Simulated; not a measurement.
# PBE against r2SCAN: hypothetical cubic perovskite MnTlBr3, isotropic strain −3.18 %

Consider MnTlBr₃ in the cubic perovskite structure (space group Pm-3m, No. 221; a = 5.3515 Å; ferromagnetic; a hypothetical phase, not in the database extracts checked).

(Cell as relaxed with PBE.)

Levels (PAW): PBE (420 eV, no spin-orbit coupling); r2SCAN (500 eV, spin-orbit coupling left out).

Each level relaxes its own structure.

```tsv
base	PBE	r2SCAN
volume per atom	30.65 Å³	29.93 Å³
lattice parameter a	10.113 bohr	10.033 bohr
band gap	0.90 eV	1.62 eV
largest site moment	4.43 μB	4.51 μB
```

Perturbation: every lattice vector is shortened by 3.18 %; the atoms relax in the strained cell.

| quantity | PBE | r2SCAN |
|---|---|---|
| shift of the gap caused by the change | -0.43 eV | -0.13 eV |
| pressure | 3.4 GPa | 4.0 GPa |
| energy relative to the base (free energy F) | +28 meV/atom | +31 meV/atom |
| mean gap deformation potential ΔEg/Δln V | +4.5 eV | +1.3 eV |

PBE's shift of the gap caused by the change lies 0.307 eV below r2SCAN's; PBE's pressure lies 0.54 GPa below r2SCAN's; PBE's energy relative to the base lies 3.7 meV/atom below r2SCAN's; PBE's mean gap deformation potential ΔEg/Δln V lies 3.2 eV above r2SCAN's. Neither level is exact; r2SCAN is the comparison here, not a measurement.

Spin-orbit coupling, missing from the scalar runs, can matter with Tl. Whether these cells are dynamically stable was not tested. No Hubbard U is applied and the magnetic state is the run's own (MnTlBr3 ferromagnetic); small cells can't hold the antiferromagnetic order that many such compounds have, so gaps and moments can be off. A gap here joins edges of opposite spin (a spin-flip gap). Many cubic perovskites are stable only at high temperature; tilts and polar distortions were not tested.
